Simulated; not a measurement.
Partial pair distribution functions of a relaxed model of amorphous Si$_{28}$C$_{16}$N$_{24}$RuH$_{8}$, broadened by 0.06 Å; density 2.46 g/cm³. The numbers are results of PBE, scalar-relativistic without spin-orbit coupling (plane waves to 420 eV, PAW), not measurements. In the spin-polarised cell the level spacing at the Fermi energy can part levels of unlike spin.

It comes from a melt-quench run on a machine-learned potential (CHGNet), relaxed afterwards by DFT. N atoms were pushed apart under 1.9 Å during the dynamics, to hinder bonds among them. The hot cell started wider than the set density and was brought back towards it in steps. It is the lowest in DFT energy of 2 quenches. It is a model cell: composition and starting density were chosen by hand, and all elements were melted together. No dispersion term was used. Its density started from a set value of 2.46 and ended at 2.46 g/cm³. The quench (nominally 630 K/ps over its main leg) was far faster than any real one, so the model tends to hold more defects than a real film. One small periodic cell is one sample of the glass; other quenches scatter about these values. The volume was held where the preparation left it, at a PBE pressure of -1.8 GPa (tension). Stress components on the final sampling reach 3.8 GPa. On a 2×2×2 Γ-centred mesh force components of up to 0.37 eV/Å stay, since the relaxation ran on the zone centre alone.

```
r (Å)  g Si-N  g Si-Si  g C-C  g N-N
-----  ------  -------  -----  -----
1.10     0.00     0.00   0.00   0.00
1.20     0.00     0.00   0.42   0.00
1.30     0.00     0.00   5.72   0.00
1.40     0.00     0.00  10.89   0.00
1.50     0.01     0.00   5.62   0.00
1.60     0.67     0.00   1.32   0.00
1.70     7.00     0.00   0.05   0.00
1.80     9.65     0.00   0.00   0.00
1.90     3.10     0.00   0.00   0.00
2.00     0.93     0.00   0.00   0.00
2.10     0.26     0.00   0.00   0.00
2.20     0.02     0.08   0.00   0.00
2.30     0.00     0.93   0.02   0.20
2.40     0.00     1.38   0.84   0.67
2.50     0.06     1.14   2.37   0.80
2.60     0.21     0.70   0.66   1.50
2.70     0.40     1.22   0.59   2.06
2.80     0.68     1.86   1.36   2.67
2.90     0.55     1.82   2.11   3.66
3.00     0.45     1.81   1.02   3.06
3.10     0.56     1.98   0.91   2.21
3.20     0.60     1.89   1.89   1.06
3.30     0.59     1.37   1.96   0.38
3.40     0.72     0.86   1.07   0.73
3.50     0.94     0.58   0.99   0.74
3.60     1.41     0.64   0.60   0.47
3.70     1.55     0.55   0.59   0.42
3.80     1.39     0.65   0.93   0.53
3.90     1.23     0.80   0.83   0.64
4.00     1.18     0.92   1.55   0.66
4.10     1.28     1.04   1.66   0.88
4.20     1.26     0.92   0.88   1.01
4.30     1.02     0.85   0.60   0.88
4.40     1.19     0.96   0.91   0.77
4.50     1.21     0.65   0.63   0.77
4.60     1.13     0.70   0.21   1.13
4.70     0.98     0.89   0.69   1.15
4.80     0.72     1.07   0.76   1.10
4.90     0.87     0.94   0.45   1.04
```

Within 2.22 Å each Si has 2.18 N neighbours on average.
